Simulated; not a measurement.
## A computed series for Si: alloy series

The parent structure is Si in the diamond structure (space group Fd-3m, No. 227; a = 5.4703 Å).

The other end (x = 1) is Ge in the diamond structure (space group Fd-3m, No. 227): 23.91 Å³/atom, gap zero.

Ge replaces a fraction x of Si; each row is one arrangement (x, atoms in the cell, starting space group or random), fully relaxed.

Level of theory: Kohn–Sham DFT with the PBE functional, run with PAW and 420 eV plane waves, no spin-orbit coupling.

Candidates:
(a) x(Ge) = 0.5, 8 atoms, Amm2
(b) x(Ge) = 0.625, 8 atoms, P-4m2
(c) x(Ge) = 0.667, 6 atoms, I-4m2

For the base:

```
Item                Value
---------------  --------
Volume per atom  20.46 Å³
```

Question: Order them by volume per atom, highest first.

Answer: (c) x(Ge) = 0.667, 6 atoms, I-4m2 (22.55 Å³), (b) x(Ge) = 0.625, 8 atoms, P-4m2 (22.40 Å³), (a) x(Ge) = 0.5, 8 atoms, Amm2 (21.98 Å³)

These are small ordered cells, not random alloys; other orderings at the same x differ. No phonon test of stability was made. A zero or small gap of Ge can be the functional's error rather than a property of the material.
